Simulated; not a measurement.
# WSi2 under a change: x(Os) = 0.5, 12 atoms, Pnma

Take WSi$_{2}$ (space group I4/mmm, No. 139; a = 3.2115 Å, c = 7.8041 Å) as the base.

The other end (x = 1) is Os2W (space group I4/mmm, No. 139; a hypothetical phase, not in the database extracts checked): 15.05 Å³/atom, gap zero; this end may not be an ambient phase.

Now apply this change: Os replaces 50.0 % of the Si, ordered in a cell of 12 atoms (starting symmetry Pnma) and fully relaxed.

Level of theory: r2SCAN (plane waves to 500 eV, PAW, no spin-orbit coupling). Settings: 6×17×7 k-points, 0.05 eV Fermi–Dirac smearing, for the changed cell.

```tsv
quantity	base	changed	shift
volume per atom	13.42 Å³	14.09 Å³	+0.680 Å³
density	9.90 g/cm³	15.79 g/cm³	+5.89 g/cm³
shortest interatomic distance	2.577 Å	2.346 Å	-0.2315 Å
band gap	zero	zero	–
deviation of the volume from the linear (Vegard-type) interpolation	–	-1.0 %	–
```

Cost of the whole job for the changed cell (relaxation, final SCF and bands): roughly 40 core-minutes.

Each cell is one ordered arrangement of few atoms, which overstates ordering effects compared with a random alloy. Stability against distortions was not tested. The final runs are not spin-polarised. Under x(Os) = 0.5, 12 atoms, Pnma the cell changed shape so far that it is another structure.

The program is a code for electronic structure.
